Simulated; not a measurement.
Here is the system:

End structure of the (11-21) surface of beta Si3N4 in its 1x1 cell (cut with top plane 2 Si, bottom plane 2 Si), outermost plane spacing 0.19 Å in the ideal cut (in the relaxation 2 N–Si, 2 Si–Si bonds formed; N ended outermost):

```
CELL_PARAMETERS angstrom
      8.20350     0.00000     0.00000
     -2.53565     7.80179     0.00000
      0.00000     0.00000    27.50000
ATOMIC_POSITIONS crystal
  Si 0.76594 0.70457 0.33077
  Si 0.16061 0.72404 0.31946
  N  0.31316 0.65937 0.29805
  Si 0.34092 0.12068 0.33024
  N  0.25279 0.26904 0.32566
  N  0.66818 0.86016 0.32769
  N  0.94260 0.63522 0.33160
  N  0.88638 0.21302 0.33174
  N  0.21017 0.91974 0.34414
  N  0.58620 0.54221 0.34099
  Si 0.46749 0.69096 0.34066
  N  0.54755 0.17699 0.34665
  Si 0.71232 0.07622 0.35314
  Si 0.07243 0.24576 0.35899
  Si 0.56876 0.37175 0.37990
  Si 0.95596 0.54002 0.39215
  N  0.11515 0.44581 0.39128
  Si 0.15263 0.93241 0.40589
  N  0.04694 0.08184 0.40746
  N  0.41785 0.71235 0.40296
  N  0.75758 0.42335 0.41448
  N  0.69198 0.02100 0.41666
  N  0.02487 0.73076 0.42643
  N  0.41094 0.36621 0.42442
  Si 0.29769 0.51618 0.42775
  N  0.34691 0.00989 0.43612
  Si 0.49650 0.89715 0.43889
  Si 0.88304 0.06258 0.44843
  Si 0.38303 0.20351 0.46753
  Si 0.76850 0.36526 0.47579
  N  0.92019 0.25710 0.47919
  Si 0.97060 0.74506 0.48755
  N  0.86026 0.89502 0.49070
  N  0.23823 0.52774 0.48880
  N  0.57330 0.24439 0.50034
  N  0.50566 0.83457 0.49966
  N  0.84072 0.55122 0.51120
  N  0.21870 0.18394 0.50930
  Si 0.10836 0.33389 0.51245
  N  0.15877 0.82186 0.52081
  Si 0.31046 0.71369 0.52421
  Si 0.69593 0.87545 0.53247
  Si 0.19592 0.01638 0.55157
  Si 0.58246 0.18181 0.56111
  N  0.73205 0.06906 0.56388
  Si 0.78126 0.56278 0.57225
  N  0.66802 0.71274 0.57558
  N  0.05409 0.34819 0.57357
  N  0.38698 0.05796 0.58334
  N  0.32138 0.65561 0.58552
  N  0.66111 0.36661 0.59704
  N  0.03202 0.99712 0.59254
  Si 0.92633 0.14655 0.59411
  N  0.96381 0.63315 0.60872
  Si 0.12300 0.53894 0.60785
  Si 0.51019 0.70721 0.62010
  Si 0.00653 0.83320 0.64101
  Si 0.36664 0.00274 0.64686
  N  0.53141 0.90196 0.65335
  Si 0.61147 0.38799 0.65934
  N  0.49275 0.53675 0.65901
  N  0.86879 0.15922 0.65586
  N  0.19258 0.86594 0.66826
  N  0.13636 0.44374 0.66840
  N  0.41078 0.21880 0.67231
  N  0.82617 0.80992 0.67434
  Si 0.73804 0.95828 0.66976
  N  0.76580 0.41959 0.70195
  Si 0.91835 0.35492 0.68054
  Si 0.31302 0.37438 0.66923
```

Model: 70-atom slab, N40Si30, 11.1 Å thick at the start, 4x4x1 mesh, Fermi-Dirac 0.025 eV, dipole correction, all atoms relaxed; held to the start's symmetry, so lower structures may exist; no spin, no spin-orbit, no U.

Question: Give the gap of the slab on its k-mesh at the level PBE.

Answer: 1.74 eV

Question: Estimate the surface energy (mean of both faces) that PBE returns for this input.

Answer: 170 meV/Å^2

Question: Estimate the highest filled level below the top vacuum level that PBE returns for this input.

Answer: 5.46 eV

Question: Predict the electron affinity (the ionisation potential less the bulk band gap) from PBE.

Answer: 1.59 eV
